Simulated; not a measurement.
Base system: K$_{2}$Te in the anti-fluorite structure (space group Fm-3m, No. 225; a = 8.091 Å).

Calculations: PBEsol, without spin-orbit coupling.

Strains are applied to the cell and any free atomic positions relax.

One change was made to it. Results:

| quantity | base | after |
|---|---|---|
| energy relative to the base (free energy F) | 0 meV/atom | +3.7 meV/atom |
| band gap | 2.16 eV | 2.07 eV |
| smallest direct gap | 2.23 eV | 2.12 eV |

**Question.** What was done to the base?
(A) isotropic strain −1.00 %
(B) isotropic strain +1.50 %
(C) isotropic strain +2.00 %
(D) isotropic strain −2.50 %

**Answer.** B, isotropic strain +1.50 %. For comparison, the energy relative to the base in the other runs: isotropic strain −2.50 % gives +12 meV/atom; isotropic strain +2.00 % gives +6.5 meV/atom; isotropic strain −1.00 % gives +1.9 meV/atom.

Spin-orbit coupling, missing from the scalar runs, can matter with Te. No phonon test of stability was made.
